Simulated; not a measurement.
A computed series for CdTe: response to strain

Consider CdTe in the zinc blende structure (space group F-43m, No. 216; a = 6.558 Å). Axes: x, y, z lie along the cube axes.

Strains are applied to the cell and any free atomic positions relax; under biaxial strain the out-of-plane vector relaxes too.

Level of theory: DFT with r2SCAN, PAW potentials and a 500 eV plane-wave cutoff, no spin-orbit coupling.

Candidates:
(a) biaxial strain +3.00 %, plane normal [001], relaxed out of plane
(b) biaxial strain +1.00 %, plane normal [001], relaxed out of plane
(c) biaxial strain +0.50 %, plane normal [001], relaxed out of plane

Question: Order them by out-of-plane strain, highest first.

Answer: (c) biaxial strain +0.50 %, plane normal [001], relaxed out of plane (-0.68 %), (b) biaxial strain +1.00 %, plane normal [001], relaxed out of plane (-1.36 %), (a) biaxial strain +3.00 %, plane normal [001], relaxed out of plane (-4.17 %)

Whether these cells are dynamically stable was not tested.
